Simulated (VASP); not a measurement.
# CsBr: transverse stress against strain

CsBr (CsCl type, Pm-3m, 38.333 Å³/atom and stress up to 0.01 GPa in the relaxed cell, cube axes along x, y and z) under a strain ε along a cube axis (axis z), the other axes held. PBEsol in VASP (plane waves, PAW), 480 eV, 8×8×8 Γ-centred mesh, Gaussian smearing 0.05 eV; ions are relaxed, or left where forces stay under 0.02 eV/Å, within the symmetry of each cell. Stress is positive for a compressed cell.

Here s stands for strain and y for stress xx.

```csv
strain (%),stress xx (GPa)
-3.00,?
-1.50,0.12
-1.00,0.08
-0.50,0.03
0.00,-0.01
0.50,-0.05
1.00,-0.09
1.50,-0.12
```

Taking a straight line for y over the 7 complete rows: Means: s 0, y -0.006. About the means, the sum of products is -0.57000 and the sum of squares of s is 7.0000; the slope is their ratio. Least squares gives y = -0.006 - 0.0814·s. Residuals (row less fit): 0.004, 0.005, -0.005, -0.004, -0.003, -0.003, 0.008; standard error 0.006 (degrees of freedom: 5). The slope gives the elastic constant C12 = 8.1 ± 0.2 GPa (± standard error of the fit, which holds the terms cut off).

Q: What does the fit predict for y at s = -3.00, and how far is the calculated value from it?

A: y = -0.006 - 0.0814 × (-3.0) = 0.238 GPa. The calculation gives 0.27 GPa, 0.032 GPa above the prediction (8.2 % of the range of y in the table). The row lies outside the fitted rows, so this is an extrapolation. The scatter of the fitted rows lies at the last printed digit.

A polynomial of degree 2 through the 12 other runs of the series gives 0.27 there, so most of the miss is curvature that the fit leaves out. Rows are the converged runs of the series near zero and its far end, less any whose ions stayed unrelaxed beside relaxed ones; series whose fitted rows scatter by over a few per cent of the range, as at a crossing or softening among them, aren't shown in this form. Most that stay on the fit to the last digits aren't either.
